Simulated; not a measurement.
This concerns the formation energy of AlC16 (C2/m) from the elements. Reaction: Al (fcc) + 16 C (graphite) → AlC16 (C2/m). A negative value means that the right-hand side lies lower. The value is per atom of the solid.

AlC16 (C2/m), 17 atoms in the cell; this is a structure built by hand that this text hasn't matched to a measured one, k-point mesh 8×8×5 on the run's own vectors.
```
CELL_PARAMETERS angstrom
     -4.31150     2.48950    -0.00965
     -4.31150    -2.48950    -0.00965
     -1.42200     0.00000     6.76848
ATOMIC_POSITIONS crystal
  C  0.00037 0.00037 0.99578
  C  0.16549 0.16549 0.99655
  C  0.91722 0.91722 0.50516
  C  0.08270 0.08270 0.50380
  C  0.00048 0.49613 0.99536
  C  0.16869 0.66430 0.99490
  C  0.91728 0.41285 0.50513
  C  0.08543 0.58108 0.50464
  C  0.49613 0.00048 0.99536
  C  0.66430 0.16869 0.99490
  C  0.41285 0.91728 0.50513
  C  0.58108 0.08543 0.50464
  C  0.49885 0.49885 0.99620
  C  0.66434 0.66434 0.99479
  C  0.41607 0.41607 0.50345
  C  0.58120 0.58120 0.50420
  Al 0.79071 0.79071 0.25000
```

Al (fcc, Fm-3m), 1 atom in the cell, k-point mesh 26×26×26 on the run's own vectors. Conventional cell: a = 3.983 Å, b = 3.983 Å, c = 3.983 Å, α = 90.00°, β = 90.00°, γ = 90.00°.

C (graphite, P6₃/mmc), 4 atoms in the cell, k-point mesh 18×18×6 on the run's own vectors. Conventional cell: a = 2.4650 Å, b = 2.4650 Å, c = 6.7419 Å, α = 90.00°, β = 90.00°, γ = 120.00°.

All numbers come from an electronic-structure code, plane waves with PAW, the program's default PAW set, cutoff 420 eV, 500 eV for r2SCAN. The structures are at rest with PBE+D3(BJ); other levels are single points on them. Neutral cells; Fermi-Dirac smearing of at most 0.10 eV in the solids, energies taken to zero width. The lattices are those relaxed with PBE+D3(BJ), so at other levels the solids can be strained, which adds to the spread. Larger cells are relaxed on a coarser mesh till forces fall under 0.03 eV/Å, which some starts already meet. A dispersion term (D3(BJ), or D4 for r2SCAN) was computed beside these levels and is taken off wherever the name lacks it. Nuclei at rest; no vibrational terms. The structures are the rest points that the relaxations reached, not proven lowest.

Task: Estimate the value that r2SCAN returns for this input.

Result: 0.24 eV/atom, for Al (fcc) + 16 C (graphite) → AlC16 (C2/m).

Task: How does the value move with the functional?

Result: 
```csv
Level,value (eV/atom),less r2SCAN
PBE,0.24,0.00
r2SCAN+D4,0.25,0.01
```

The levels shown span only 0.01 eV/atom, too little to tell them apart.
